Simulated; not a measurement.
Input and output of a self-consistent single point for BeO (P6_3mc, 12 atoms in the cell) (unnamed code)

Method of the run: PBE, PAW files (plane waves; the unnamed code).

Input as run:

Unnamed-code input:
```yaml
# BeO
crystal:
  lattice:
    - [2.742445, 0.000000, 0.000000]
    - [-1.371223, 2.375027, 0.000000]
    - [0.000000, 0.000000, 13.457063]
  atoms:
    - { symbol: Be, position: [0.000000, 0.000000, 0.000000] }
    - { symbol: Be, position: [0.000000, 0.000000, 0.500000] }
    - { symbol: Be, position: [0.666667, 0.333333, 0.833250] }
    - { symbol: Be, position: [0.333333, 0.666667, 0.333250] }
    - { symbol: Be, position: [0.666667, 0.333333, 0.166500] }
    - { symbol: Be, position: [0.333333, 0.666667, 0.666500] }
    - { symbol: O, position: [0.000000, 0.000000, 0.874600] }
    - { symbol: O, position: [0.000000, 0.000000, 0.374600] }
    - { symbol: O, position: [0.666667, 0.333333, 0.707850] }
    - { symbol: O, position: [0.333333, 0.666667, 0.207850] }
    - { symbol: O, position: [0.666667, 0.333333, 0.041500] }
    - { symbol: O, position: [0.333333, 0.666667, 0.541500] }
kpoints:
  mp_grid:
    grid: [14, 14, 3]
hamiltonian:
  xc: pbe
  pseudopotentials:
    paw: { folder: ./paw }
    kind: paw
scf:
  occupations:
    method: fermi_dirac
    width: 0.136
output:
  forces: true
  eigenvalues: true
  stress: true
```

Output, abridged:

```
WARN the atoms were moved onto the symmetric positions of the space group found under crystal.symmetry.tolerance 1.0e-5 (fractional …
WARN basis.ecutwfc = 420 eV, the default
WARN dft: RAYON_NUM_THREADS=1 ignored (pool sized by the plan → 1); use --threads N
Pseudopotentials: kind: paw
Pseudopotential: Be, paw, valence charge 2
Pseudopotential: O, paw, valence charge 6
Crystal: 12 atoms, lattice volume = 87.651 Å³
Basis set: ecut = 420 eV, 1707 PW (Γ), exchange–correlation on 40×40×180 points (8 copies of the dense FFT grid, shifted against one another)
Bands: 36, of which v1, the nominal top of the filled ones, is band 24 counted from 1 (23 counted from 0)
Symmetry: 12 space group operations
Space group: P63mc (ITA 186), of the structure as read, at distance tolerance 4.4e-5 Å
k-points: 48 of 588 (time reversal used)
Initial density: superposition of atomic densities (chi_scale 0.1, normalization cell, long waves kept (reshape's long-wave potential 0.00 eV rms))
Initial wavefunctions: pseudopotential atomic-orbital guess
Eigensolver: davidson
Functional: x = pbe(κ = 0.804, μ = 0.2195149727645171), c = pbe(β = 0.06672455060314922)
SCF iter   1: F=—  HF=-3981.856530 eV  |F-HF|=—  |Δ(HF+E_count)|=         —  Δρ=1.18e-1  dr2=1.12e1  ethr=3.10e-3  ⟨swp⟩=9.0  Hψ=9512  notcnv=0  defer=37
all-band conjugate gradients solve this SCF's bands
preconditioner: auto → none
SCF iter   2: F=—  HF=-3979.038741 eV  |F-HF|=—  |Δ(HF+E_count)|=    2.82e0  Δρ=3.32e-2  dr2=5.91e-1  ethr=3.10e-3  ⟨swp⟩=2.4  Hψ=3557  notcnv=0  defer=315
SCF iter   3: F=—  HF=-3979.079768 eV  |F-HF|=—  |Δ(HF+E_count)|=   4.10e-2  Δρ=1.27e-2  dr2=9.74e-2  ethr=1.23e-3  ⟨swp⟩=1.1  Hψ=1462  notcnv=0  defer=315
SCF iter   4: F=—  HF=-3979.104733 eV  |F-HF|=—  |Δ(HF+E_count)|=   2.50e-2  Δρ=7.90e-4  dr2=2.73e-4  ethr=2.03e-4  ⟨swp⟩=2.0  Hψ=2565  notcnv=0  defer=315
SCF iter   5: F=—  HF=-3979.104925 eV  |F-HF|=—  |Δ(HF+E_count)|=   1.92e-4  Δρ=3.01e-4  dr2=5.35e-5  ethr=5.68e-7  ⟨swp⟩=2.0  Hψ=2389  notcnv=0  defer=315
SCF iter   6: F=—  HF=-3979.106107 eV  |F-HF|=—  |Δ(HF+E_count)|=   1.18e-3  Δρ=3.50e-5  dr2=1.05e-6  ethr=1.12e-7  ⟨swp⟩=2.0  Hψ=2574  notcnv=0  defer=315
SCF iter   7: F=-3979.106107 eV  HF=-3979.106107 eV  |F-HF|=2.60e-8  |Δ(HF+E_count)|=   4.96e-8  Δρ=7.73e-6  dr2=2.13e-8  ethr=2.08e-10  ⟨swp⟩=14.5  Hψ=10211  notcnv=0
SCF 1 converged in 7 iterations: F = -3979.106107 eV  dr2 = 2.13e-8
SCF converged after 7 iterations
Free energy (F): -3979.106107 eV
Harris-Foulkes:  -3979.106107 eV  (|F-HF|=2.60e-8)
Internal energy: -3979.106107 eV  (E = F + TS)
E sigma→0 (E₀):  -3979.106107 eV
Fermi energy:    8.923250 eV
--- Per-component energies (eV) ---
  E_band       = -41.632841
  E_kinetic    = 1148.771918
  E_local      = -2067.081271  (includes V_loc(G=0)·N_el)
  E_nonlocal   = 338.044606
  E_hartree    = 743.872633
  E_xc         = -554.200000
  E_vxc        = -675.367948  (∫ρ·V_xc dr)
  E_paw        = -1333.381283  (= ΣΔE_a)
  E_vpaw       = -273.753238  (= ΣTr[D̂ρ^β])
  E_aug_tail   = 0.004725  (compensation charges beyond the density's cutoff)
  E_ewald      = -2255.137435
  E_smearing   = -0.000000  (= −TS)
  E_closure    = -0.000000  (closes the sum)
  Σ components = -3979.106107   (vs F -3979.106107, Δ=0.00e0)
--- Forces (eV/Å), atoms counted from 1 ---
  atom   1  Be     0.00000000    -0.00000000    -0.07178158
  atom   2  Be     0.00000000     0.00000000    -0.07178158
  atom   3  Be    -0.00000000     0.00000000     0.04037049
  atom   4  Be    -0.00000000    -0.00000000     0.04037049
  atom   5  Be    -0.00000000    -0.00000000     0.02651277
  atom   6  Be    -0.00000000     0.00000000     0.02651277
  atom   7  O      0.00000000     0.00000000     0.01365072
  atom   8  O     -0.00000000    -0.00000000     0.01365072
  atom   9  O      0.00000000     0.00000000     0.03193110
  atom  10  O      0.00000000    -0.00000000     0.03193110
  atom  11  O      0.00000000    -0.00000000    -0.04068976
  atom  12  O      0.00000000     0.00000000    -0.04068976
  max |Σ_I F_I| component: 1.25e-5 eV/Å
--- Stress (GPa, compression-positive) ---
       -7.721574       0.000000      -0.000000
        0.000000      -7.721574      -0.000000
       -0.000000      -0.000000      -8.922252
  P = ⅓ Tr σ = -8.1218 GPa (-81.218 kbar)
  The stress holds the Pulay correction. Without it, at fixed plane waves, as pw.x and ABINIT print it: P = -8.6076 GPa
--- Band table (eV; the first three rows and the last of 48) ---
  k-point 0: bands = ["-13.0554", "-12.7486", "-12.6926", "-11.9553", "-11.9108", "-11.4517", "-0.6081", "0.6414", "0.7080", "3.4485", "3.4911", "4.3920", "4.3920", "4.5557", "4.5557", "4.6161", "4.6161", "4.9858", "4.9858", "5.0224", "5.0224", [...]
  k-point 1: bands = ["-13.0169", "-12.9041", "-12.4821", "-12.2117", "-11.6858", "-11.5139", "-0.4542", "-0.0105", "1.5353", "2.4953", "4.3485", "4.4142", "4.4142", "4.4786", "4.4786", "4.7204", "4.7204", "4.8623", "4.8623", "4.9874", "5.1239", [...]
  k-point 2: bands = ["-12.9987", "-12.6963", "-12.6402", "-11.9150", "-11.8703", "-11.4204", "-0.5339", "0.6814", "0.7495", "3.3806", "3.4244", "4.1501", "4.2878", "4.3380", "4.3976", "4.4695", "4.5275", "4.8074", "4.8300", "4.9334", "4.9699", [...]
  k-point 47: bands = ["-11.1668", "-11.1613", "-11.0882", "-11.0745", "-11.0217", "-11.0136", "0.2771", "0.3543", "0.5645", "0.6942", "1.1602", "1.1765", "1.4924", "1.5725", "1.9886", "2.1067", "2.3453", "2.5389", "3.1078", "3.1550", "3.4847", [...]
```

The run converged in 7 iterations.

The starting cell was generated: these elements placed on a structure prototype, without a prior relaxation; it need not be a known phase or ordering of this composition. Its lattice was rescaled by a random factor within 2.5 % of one. With a pressure of about -8 GPa the cell is away from its equilibrium volume at this level. The unnamed code's pressure includes its estimate of the finite-basis (Pulay) stress.
